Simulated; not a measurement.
Consider the following.

```xyz
5
Lattice="6.0028 0.0000 -0.1213 0.0000 6.0028 0.0000 -0.1213 0.0000 6.0028" Properties=species:S:1:pos:R:3 pbc="T T T"
Cs     0.0000     0.0000     0.0000
Pb     2.9408     3.0014     2.9408
Br    -0.0606     3.0014     3.0014
Br     3.0014     3.0014    -0.0606
Br     2.9408     0.0000     2.9408
```

No spin polarisation.

The values are results of an electronic-structure code, PBE, PAW, cutoff 420 eV, no SOC, not measurements. Γ-centred 6×6×6 mesh, Fermi–Dirac width 0.05 eV.

**Question.** Predict the stress, band gap and gap character.

**Answer.** The stress (xx, yy, zz, yz, xz, xy; compression positive) comes out as (0.00, 0.00, 0.00, 0.00, 0.18, 0.00) GPa and the band gap is 1.73 eV. The gap character is direct at T.

With Pb present, leaving out spin-orbit coupling can change the band edges. The cells carry an imposed strain or load. Stability against distortions was not tested. The cell was made from CsPbBr$_{3}$ in the cubic perovskite structure (space group Pm-3m, No. 221) by this change: tensor shear ε_xz = −2.02 %. Many cubic perovskites are stable only at high temperature; tilts and polar distortions were not tested. This is not the structure that CsPbBr3 has at room temperature and ambient pressure.
